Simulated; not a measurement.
A self-consistent single point of a (100) slab of ZnF2 (cut from a parent of space group no. 136; 12 atoms in the cell) with the unnamed code

Level of theory: PBE (plane waves, PAW; the unnamed code).

This input was run:

Unnamed-code input:
```yaml
# ZnF2
crystal:
  lattice:
    - [4.676500, 0.000000, 0.000000]
    - [0.000000, 3.114350, 0.000000]
    - [0.000000, 0.000000, 22.857189]
  atoms:
    - { symbol: Zn, position_ang: [0.000000, 0.000000, 10.259495] }
    - { symbol: Zn, position_ang: [2.338250, 1.557175, 7.921182] }
    - { symbol: F, position_ang: [1.416979, 0.000000, 6.999991] }
    - { symbol: F, position_ang: [0.921270, 1.557175, 9.338190] }
    - { symbol: F, position_ang: [3.755229, 1.557175, 11.180708] }
    - { symbol: F, position_ang: [3.259520, 0.000000, 8.842509] }
    - { symbol: Zn, position_ang: [0.000000, 0.000000, 14.936007] }
    - { symbol: Zn, position_ang: [2.338250, 1.557175, 12.597694] }
    - { symbol: F, position_ang: [1.416979, 0.000000, 11.676481] }
    - { symbol: F, position_ang: [0.921270, 1.557175, 14.014680] }
    - { symbol: F, position_ang: [3.755229, 1.557175, 15.857198] }
    - { symbol: F, position_ang: [3.259520, 0.000000, 13.518999] }
basis:
  ecutwfc: 420.0
kpoints:
  mp_grid:
    grid: [3, 5, 1]
hamiltonian:
  xc: pbe
  pseudopotentials:
    kind: paw
scf:
  occupations:
    method: fermi_dirac
    width: 0.01
output:
  forces: true
  eigenvalues: true
  stress: true
```

Output (repeated stretches shortened):

```
WARN dft: RAYON_NUM_THREADS=1 ignored (pool sized by the plan → 1); use --threads N
Pseudopotentials: kind: paw
Pseudopotential: Zn, paw, valence charge 12
Pseudopotential: F, paw, valence charge 7
Crystal: 12 atoms, lattice volume = 332.898 Å³
Basis set: ecut = 420 eV, 6501 PW (Γ), exchange–correlation on 64×48×320 points (8 copies of the dense FFT grid, shifted against one another)
Bands: 64, of which v1, the nominal top of the filled ones, is band 52 counted from 1 (51 counted from 0)
Symmetry: 4 space group operations
Space group: Pmn21 (ITA 31), of the structure as read, at distance tolerance 6.9e-5 Å
k-points: 6 of 15 (time reversal used)
Initial density: superposition of atomic densities (neutral atoms: chi_scale 0, normalization atom), corrected by the library's trained network
Initial wavefunctions: pseudopotential atomic-orbital guess
Eigensolver: davidson
Functional: x = pbe(κ = 0.804, μ = 0.2195149727645171), c = pbe(β = 0.06672455060314922)
SCF iter   1: F=—  HF=-19747.147106 eV  |F-HF|=—  |Δ(HF+E_count)|=         —  Δρ=1.14e-3  dr2=8.57e-3  ethr=1.77e-3  ⟨swp⟩=7.2  Hψ=1695  notcnv=0  defer=7
all-band conjugate gradients solve this SCF's bands
preconditioner: auto → Resta (q_TF=auto, 2.247 Å⁻¹)
SCF iter   2: F=—  HF=-19747.153274 eV  |F-HF|=—  |Δ(HF+E_count)|=   6.17e-3  Δρ=8.05e-4  dr2=2.58e-3  ethr=8.24e-6  ⟨swp⟩=2.8  Hψ=841  notcnv=0  defer=48
SCF iter   3: F=—  HF=-19747.153199 eV  |F-HF|=—  |Δ(HF+E_count)|=   7.55e-5  Δρ=3.75e-4  dr2=6.57e-4  ethr=2.48e-6  ⟨swp⟩=2.3  Hψ=638  notcnv=0  defer=48
SCF iter   4: F=—  HF=-19747.153416 eV  |F-HF|=—  |Δ(HF+E_count)|=   2.17e-4  Δρ=1.56e-4  dr2=5.33e-5  ethr=6.31e-7  ⟨swp⟩=2.3  Hψ=559  notcnv=0  defer=48
SCF iter   5: F=—  HF=-19747.153384 eV  |F-HF|=—  |Δ(HF+E_count)|=   3.24e-5  Δρ=6.81e-5  dr2=9.54e-6  ethr=5.13e-8  ⟨swp⟩=2.0  Hψ=669  notcnv=0  defer=48
SCF iter   6: F=—  HF=-19747.153384 eV  |F-HF|=—  |Δ(HF+E_count)|=   4.42e-8  Δρ=2.32e-5  dr2=1.26e-6  ethr=9.17e-9  ⟨swp⟩=2.0  Hψ=596  notcnv=0  defer=48
SCF iter   7: F=-19747.153385 eV  HF=-19747.153385 eV  |F-HF|=3.82e-8  |Δ(HF+E_count)|=   1.38e-6  Δρ=6.55e-6  dr2=9.23e-8  ethr=9.62e-11  ⟨swp⟩=14.7  Hψ=2311  notcnv=0
SCF 1 converged in 7 iterations: F = -19747.153385 eV  dr2 = 9.23e-8
SCF converged after 7 iterations
Free energy (F): -19747.153385 eV
Harris-Foulkes:  -19747.153385 eV  (|F-HF|=3.82e-8)
Internal energy: -19747.153385 eV  (E = F + TS)
E sigma→0 (E₀):  -19747.153385 eV
Fermi energy:    -1.565953 eV
--- Per-component energies (eV) ---
  E_band       = -944.607394
  E_kinetic    = 2173.008168
  E_local      = -100610.581385  (includes V_loc(G=0)·N_el)
  E_nonlocal   = 3085.348220
  E_hartree    = 48799.589655
  E_xc         = -1176.720552
  E_vxc        = -1013.037025  (∫ρ·V_xc dr)
  E_paw        = -8952.680068  (= ΣΔE_a)
  E_vpaw       = -2178.537833  (= ΣTr[D̂ρ^β])
  E_aug_tail   = 0.015124  (compensation charges beyond the density's cutoff)
  E_ewald      = 36934.867454
  E_smearing   = -0.000000  (= −TS)
  E_closure    = 0.000000  (closes the sum)
  Σ components = -19747.153385   (vs F -19747.153385, Δ=0.00e0)
--- Forces (eV/Å), atoms counted from 1 ---
  atom   1  Zn     0.14953996     0.00000000    -0.02371207
  atom   2  Zn    -1.02350777     0.00000000    -0.73968079
  atom   3  F      0.86120606     0.00000000     0.22419308
  atom   4  F     -0.09589605    -0.00000000     0.17326628
  atom   5  F     -0.03592180     0.00000000    -0.00177327
  atom   6  F      0.14454706     0.00000000    -0.38092288
  atom   7  Zn    -1.02350777     0.00000000     0.73968079
  atom   8  Zn     0.14953996     0.00000000     0.02371207
  atom   9  F     -0.03592180     0.00000000     0.00177327
  atom  10  F      0.14454706     0.00000000     0.38092288
  atom  11  F      0.86120606     0.00000000    -0.22419308
  atom  12  F     -0.09589605    -0.00000000    -0.17326628
  max |Σ_I F_I| component: 6.51e-5 eV/Å
--- Stress (GPa, compression-positive) ---
        1.849404       0.000000      -0.000000
        0.000000       0.878463       0.000000
       -0.000000       0.000000       2.165911
  P = ⅓ Tr σ = 1.6313 GPa (16.313 kbar)
  The stress holds the Pulay correction. Without it, at fixed plane waves, as pw.x and ABINIT print it: P = 1.2709 GPa
--- Band table (eV; the first three rows and the last of 6) ---
  k-point 0: bands = ["-25.4234", "-25.2428", "-24.9808", "-24.6749", "-24.6416", "-24.5795", "-23.2660", "-23.2653", "-9.5819", "-8.9615", "-8.8157", "-8.6287", "-8.1323", "-8.1110", "-8.0798", "-8.0614", "-7.9853", "-7.6065", "-7.5680", "-7.5589", [...]
  k-point 1: bands = ["-25.3080", "-25.1641", "-24.9414", "-24.6865", "-24.6290", "-24.5776", "-23.2315", "-23.2311", "-9.3094", "-8.7525", "-8.7181", "-8.4699", "-8.2470", "-8.2036", "-8.0251", "-8.0139", "-7.8243", "-7.5917", "-7.5866", "-7.3758", [...]
  k-point 2: bands = ["-25.0644", "-25.0183", "-24.8772", "-24.7689", "-24.6046", "-24.5855", "-23.1738", "-23.1738", "-8.8038", "-8.6215", "-8.5119", "-8.4497", "-8.4087", "-8.3443", "-8.1559", "-8.0849", "-8.0296", "-7.8019", "-7.4344", "-7.3982", [...]
  k-point 5: bands = ["-25.0234", "-25.0064", "-24.8658", "-24.7989", "-24.6163", "-24.5999", "-23.1749", "-23.1749", "-8.9432", "-8.8704", "-8.5638", "-8.5501", "-8.3971", "-8.3607", "-8.1966", "-8.0859", "-7.9465", "-7.8405", "-7.5966", "-7.5622", [...]
```

The run converged in 7 iterations.

The starting cell has typed, rounded lattice constants, without a prior relaxation at this level. The slab is cut from that crystal, and its faces are unrelaxed. Its lattice was rescaled by up to half a per cent. Spin polarisation is off, though cut faces can carry moments; a gap of a slab can lie between surface states. Forces in this geometry exceed 1 eV/Å.
